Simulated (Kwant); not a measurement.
Device: In0.53Ga0.47As/InP stack with 2 barriers. One parabolic valley. Leads of mass 0.041 mₑ with the band edge at 0; grid 0.1 nm; bias swept from 0.01 to 0.375 V, dropping linearly over the stack. Emitter Fermi level 0.018 eV, 300 K, equal in the collector.

| layer | thickness (nm) | band offset (eV) | mass (mₑ) |
|---|---|---|---|
| 1 | 1.9 | 0.25 | 0.08 |
| 2 | 6.5 | 0 | 0.041 |
| 3 | 1.9 | 0.25 | 0.08 |

Constants are typed, rounded textbook-type inputs, not results; the design itself was drawn at random and stands for no fabricated device.

Computed with Kwant: one-band effective-mass tight-binding model in one dimension, coherent, no space charge, current by the Tsu-Esaki formula.

Sweep values stay those of the base run.

The height of the first barrier was swept, all else fixed.

```
height of the first barrier (eV)  J (A/cm²) at bias = 0.3750 V  J (A/cm²) at bias = 0.1862 V  peak-to-valley ratio  J (A/cm²) at bias = 0.2743 V
--------------------------------  ----------------------------  ----------------------------  --------------------  ----------------------------
0.15                                                    142000                         63200                   4.4                         72800
0.2                                                      97600                         45700                   5.0                         50000
0.25                                                     67900                         33700                   5.5                         35000
0.3                                                      47900                         25200                   5.8                         25000
```

From the first row to the last the J at bias = 0.3750 V goes from 142000 to 47900. From the first row to the last the J at bias = 0.1862 V goes from 63200 to 25200.
